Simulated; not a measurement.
Take a 16-atom supercell of HgSe in the zinc blende structure (space group F-43m, No. 216; a = 6.1333 Å) at its relaxed geometry as the base.

Level of theory: PBEsol, scalar-relativistic without spin-orbit coupling.

Before the change:

| Quantity | Result |
|---|---|
| Pressure | 0.0 GPa |

Modification: one Se atom is removed, atoms relaxed at fixed cell, starting from a slightly rattled geometry.

Question: Estimate the effect on the largest displacement of a host atom from its site in the perfect cell.

Answer: The largest displacement of a host atom from its site in the perfect cell amounts to 3.38 Å. This is more than the Hg–Se bond length (2.66 Å): an atom has left its site, so the relaxed defect is no longer a simple vacancy with slightly shifted neighbours.

Question: What happens to the pressure?

Answer: The pressure goes from zero to -1.0 GPa.

The cell is small, so the values are those of an ordered compound at a high defect concentration; dilute-limit values will differ. All final runs are without spin polarisation. The defect cell is not spin-polarised.
